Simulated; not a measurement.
# Several settings converged on Bi (Im-3m, 1 atom in the cell)

```xyz
1
Lattice="-1.9874 1.9874 1.9874 1.9874 -1.9874 1.9874 1.9874 1.9874 -1.9874" Properties=species:S:1:pos:R:3 pbc="T T T"
Bi     0.0000     0.0000     0.0000
```

Base method: PBEsol, default PAW files made with PBE (plane waves).

Base settings: basis.ecutwfc = 420 eV; kpoints.mp_grid.grid = 12 12 12; hamiltonian.xc = pbesol; hamiltonian.pseudopotentials = {kind: paw} (the program's default PAW files); scf.occupations.method = gaussian; scf.occupations.width = 0.1 eV.

**The width of Gaussian smearing**

In this ladder: kpoints.mp_grid.grid = 20 20 20.

Narrow widths need finer meshes than wide ones, so the last steps can hold mesh noise.

Only quantities that move along the ladder and can be compared are tabulated; pressure and forces are left out, as mesh noise rules them at narrow widths.

```tsv
scf.occupations.width	free energy less the last step's (meV/atom)	energy extrapolated to zero width less the last step's (meV/atom)
1 eV	-164.52	3.30
0.5 eV	-38.73	2.58
0.3 eV	-12.55	1.45
0.2 eV	-4.87	0.72
0.1 eV	-0.83	0.08
0.05 eV	0.00	0.00
```

Widest scf.occupations.width that holds the free energy within 2 meV/atom of the last step, with all finer ones: 0.1 eV; the step before is off by 4.9 meV/atom.

Widest scf.occupations.width that holds the energy extrapolated to zero width within 0.5 meV/atom of the last step, with all finer ones: 0.1 eV; the step before is off by 0.72 meV/atom.

The extrapolation to zero width removes most of the smearing's effect on the energy.

**The width of cold smearing**

In this ladder: kpoints.mp_grid.grid = 20 20 20; scf.occupations.method = cold.

Narrow widths need finer meshes than wide ones, so the last steps can hold mesh noise.

Only quantities that move along the ladder and can be compared are tabulated; pressure and forces are left out, as mesh noise rules them at narrow widths.

| scf.occupations.width | free energy less the last step's (meV/atom) |
|---|---|
| 1 eV | -0.17 |
| 0.5 eV | 2.47 |
| 0.3 eV | 2.31 |
| 0.2 eV | 1.59 |
| 0.1 eV | 0.28 |
| 0.05 eV | 0.00 |

Widest scf.occupations.width that holds the free energy within 1 meV/atom of the last step, with all finer ones: 0.1 eV; the step before is off by 1.6 meV/atom.

Two neighbours can agree and both be off: 0.5 eV and 0.3 eV differ by 0.16 meV/atom in the free energy, yet lie 2.47 and 2.31 meV/atom from the last step.

This body-centred cubic cell is the structure of a high-pressure, metallic phase of bismuth; at ambient pressure bismuth is a rhombohedral semimetal, to which these widths need not carry over.

On the base run: the starting cell comes from a database of computed structures (which also holds hypothetical and non-ambient phases and stackings), without a prior relaxation at this level. Its lattice was rescaled by up to half a per cent. The program's pressure includes its estimate of the finite-basis (Pulay) stress.

Left out of this page: 4 runs of the series outside the window shown, repeating another row's setting, or not comparable.

Keys are those of the program.
